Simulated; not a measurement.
Step 2 of the relaxation of Li on the Si site in 4H silicon carbide, charge 0: positions (Å) and forces (eV/Å). The numbers are results of PBE, PAW (plane waves to 420 eV), not measurements. 2×2×2 shifted k-points, spin-polarised from a moment of 1 μB. The relaxation began from the geometry relaxed at the charge before, with small random moves. Other starts of this defect can end lower.

```
96
Lattice="9.2823 0.0000 0.0000 0.0000 10.7182 0.0000 0.0000 0.0000 10.1293" Properties=species:S:1:pos:R:3:forces:R:3 pbc="T T T"
Li     0.0233    -0.0567     5.0573    0.0716    0.1368   -0.1530
Si    -0.0047    -0.0063    10.1191   -0.0170    0.0194    0.0620
Si    -0.0146     1.7979     2.5241    0.2640   -0.0733    0.1866
Si    -0.0123     3.5698     7.5983    0.3781    0.0831   -0.0151
Si     1.5548     0.8882     7.6111   -0.4103    0.1195   -0.3912
Si     1.5764     2.6803     5.0807   -0.6761   -0.0620   -0.1288
Si     1.5454     2.6800    10.1233    0.0562    0.0583   -0.0087
Si     1.5449     4.4612     2.5303    0.0539    0.0005    0.0022
C     -0.0160    -0.0051     1.9184    0.5237    0.0834   -0.1187
C     -0.0096    -0.0115     7.1244    0.1491    0.5542    0.1420
C     -0.0161     1.9715     4.3783    0.6908   -0.0123   -0.0009
C     -0.0038     3.5711     9.5010   -0.0408   -0.0729   -0.0084
C      1.5501     0.8969     9.5070    0.0031   -0.0550    0.2987
C      1.5487     2.6775     1.8865   -0.0233   -0.0216    0.0357
C      1.5602     2.6867     6.9708   -0.3540   -0.2356    0.0406
C      1.5556     4.4712     4.4382    0.0156    0.0128   -0.0555
Si    -0.0005     5.3484     5.0636   -0.0304    0.0602   -0.0401
Si    -0.0012     5.3534    10.1269   -0.0297    0.0454    0.0416
Si     0.0029     7.1368     2.5367   -0.0188    0.0308   -0.2616
Si    -0.0142     8.9454     7.5896    0.1886   -0.6538    0.0120
Si     1.5444     6.2431     7.5920   -0.0049    0.0326    0.0503
Si     1.5397     8.0112     5.0814    0.2533    0.2403   -0.4554
Si     1.5444     8.0276    10.1248    0.0051   -0.0171   -0.0647
Si     1.5741     9.8170     2.5358   -0.2802   -0.1532   -0.8239
C     -0.0008     5.3522     1.8960   -0.0160   -0.0314    0.0510
C     -0.0044     5.3586     6.9592   -0.0152   -0.0929    0.0313
C      0.0121     7.1370     4.4254   -0.4812    0.0639    0.3332
C     -0.0038     8.9168     9.5116    0.0088    0.0369   -0.0206
C      1.5437     6.2428     9.4961    0.0499    0.0308   -0.0479
C      1.5452     8.0172     1.8802    0.0708    0.2306    0.1934
C      1.5501     8.0239     6.9461   -0.2282    0.2224    0.5360
C      1.7402     9.7219     4.3454    0.1163   -0.2755    0.6667
Si     3.0903     0.0297     5.0655    0.0651   -0.2751    0.3967
Si     3.0956    -0.0010    10.1211    0.0125    0.0109    0.0017
Si     3.0945     1.7850     2.5143   -0.0550    0.0297    0.2549
Si     3.0877     3.5667     7.5975    0.2334    0.2077    0.0512
Si     4.6337     0.8980     7.5993    0.1492   -0.1078   -0.0438
Si     4.6417     2.6750     5.0637   -0.0303    0.1043    0.0675
Si     4.6371     2.6787    10.1254    0.0075    0.0073    0.0114
Si     4.6391     4.4635     2.5283    0.0342   -0.0369    0.0377
C      3.1024     0.0046     1.8823    0.0647   -0.0428    0.0473
C      3.0853     0.0044     6.9751    0.1886   -0.1578   -0.2739
C      3.0944     1.7888     4.4424    0.1223    0.0799   -0.4187
C      3.0945     3.5735     9.4954   -0.0360   -0.0568    0.0660
C      4.6397     0.8940     9.4990   -0.0168    0.0051   -0.0437
C      4.6395     2.6780     1.8918    0.0311    0.0211    0.0426
C      4.6386     2.6835     6.9605   -0.0076   -0.0931    0.0405
C      4.6380     4.4547     4.4347   -0.0050    0.0272   -0.0359
Si     3.0988     5.3527     5.0664    0.0781   -0.0638    0.0512
Si     3.0949     5.3558    10.1233   -0.0436    0.0141    0.0290
Si     3.0955     7.1386     2.5282   -0.0073    0.0372   -0.0539
Si     3.0918     8.9241     7.5956   -0.0456    0.0932   -0.0661
Si     4.6326     6.2524     7.5988    0.1167   -0.0512   -0.0269
Si     4.6406     8.0383     5.0628   -0.0514   -0.0497    0.0819
Si     4.6429     8.0411    10.1290   -0.0571   -0.0851    0.0075
Si     4.6491     9.8249     2.5335   -0.0398    0.0422   -0.0940
C      3.0974     5.3540     1.8921   -0.0758   -0.0111    0.0195
C      3.0944     5.3550     6.9645   -0.0414   -0.0312   -0.0581
C      3.1056     7.1250     4.4292    0.0030    0.1009    0.0861
C      3.0911     8.9286     9.5005   -0.0129   -0.0118   -0.0320
C      4.6387     6.2512     9.4994    0.0235    0.0732    0.0553
C      4.6438     8.0401     1.9008   -0.0199   -0.0467   -0.0118
C      4.6391     8.0340     6.9653   -0.0120    0.0859   -0.0996
C      4.6497     9.8299     4.4367   -0.3815   -0.1791   -0.0831
Si     6.1845     0.0043     5.0741    0.2284    0.2883    0.1503
Si     6.1833    -0.0011    10.1266   -0.0221    0.0217    0.0631
Si     6.1860     1.7835     2.5292   -0.0023    0.0270    0.1100
Si     6.1782     3.5776     7.6005    0.1556   -0.0886   -0.0331
Si     7.7364     0.8899     7.6127   -0.1216   -0.0415   -0.3688
Si     7.7400     2.6702     5.0906   -0.5816    0.1506   -0.2613
Si     7.7272     2.6787    10.1269   -0.0178    0.1131    0.0349
Si     7.7326     4.4595     2.5332    0.0389    0.0746    0.0323
C      6.1887     0.0038     1.8920   -0.0371   -0.0056   -0.0524
C      6.1802    -0.0117     6.9647    0.0205    0.3428    0.1273
C      6.1686     1.7833     4.4427    0.4126    0.0747   -0.0823
C      6.1804     3.5765     9.5027    0.0391   -0.0743   -0.0529
C      7.7202     0.9005     9.5119    0.0680   -0.0874    0.2092
C      7.7324     2.6799     1.8941   -0.2575    0.0293   -0.1467
C      7.7414     2.6828     6.9710   -0.3473   -0.1368    0.1666
C      7.7241     4.4767     4.4373    0.0165   -0.1137    0.0549
Si     6.1765     5.3502     5.0690    0.0057   -0.0655    0.0038
Si     6.1856     5.3574    10.1273   -0.0056    0.0416    0.0409
Si     6.1896     7.1411     2.5331    0.0482    0.0295    0.0105
Si     6.1869     8.9330     7.5951   -0.1151   -0.1042    0.1159
Si     7.7308     6.2463     7.5961   -0.0162    0.0980    0.0313
Si     7.7093     8.0284     5.0771    0.5483    0.0687   -0.2437
Si     7.7324     8.0306    10.1341    0.0349   -0.0279   -0.0577
Si     7.7345     9.8293     2.5466   -0.2966   -0.3695   -0.4680
C      6.1870     5.3548     1.8974   -0.0227    0.0107   -0.0151
C      6.1827     5.3579     6.9624   -0.0531    0.0004    0.0484
C      6.1804     7.1254     4.4417   -0.2262   -0.0257   -0.1299
C      6.1889     8.9293     9.5044    0.0076    0.0365   -0.0636
C      7.7335     6.2464     9.5017   -0.0175   -0.0162   -0.0619
C      7.7412     8.0247     1.8944   -0.0566    0.1681    0.1221
C      7.7208     8.0353     6.9626    0.1647   -0.0770    0.1077
C      7.5628     9.7412     4.3666   -0.0565   -0.2860    0.5124
```

The cell's energy here lies 0.15 eV above the relaxed end, reached after 5 steps.
